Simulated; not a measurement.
```
AlN
1.0
    3.12859     0.00000     0.00000
   -1.56430     2.70944     0.00000
    0.00000     0.00000     5.01696
Al N
2 2
Cartesian
  1.56429   0.90315   2.50492
  0.00000   1.80629   5.01340
  1.56429   0.90315   4.41849
  0.00000   1.80629   1.91001
```

Space group of this cell: P6_3mc, wurtzite. The cell is taken as given; by r2SCAN its mean pressure is -4.4 GPa.

Method: r2SCAN (plane waves, PAW).

The current runs along the normal of the first two printed vectors; no spin-orbit coupling. Scaled by the factor s: both lengths across the current (ions clamped). Meshes 12×12×6 and 12×12 across the current in all rows.

| s | mean pressure (GPa) | band gap (eV) |
|---|---|---|
| 0.98 | 4.4 | ? |
| 1.00 | -4.4 | 4.69 |
| 1.02 | -11.6 | 4.28 |

Task: Take the slope of the band gap against ln s from the two given rows, extrapolate to s = 0.98, and say what the run there gives.

Result: Slope = (4.28 − 4.69) / ln 1.02 = -20.7 eV. The line gives 4.69 + (-20.7) × ln 0.98 = 5.11 eV. The run gives 5.10 eV, which agrees with the line within the rounding of the gaps.
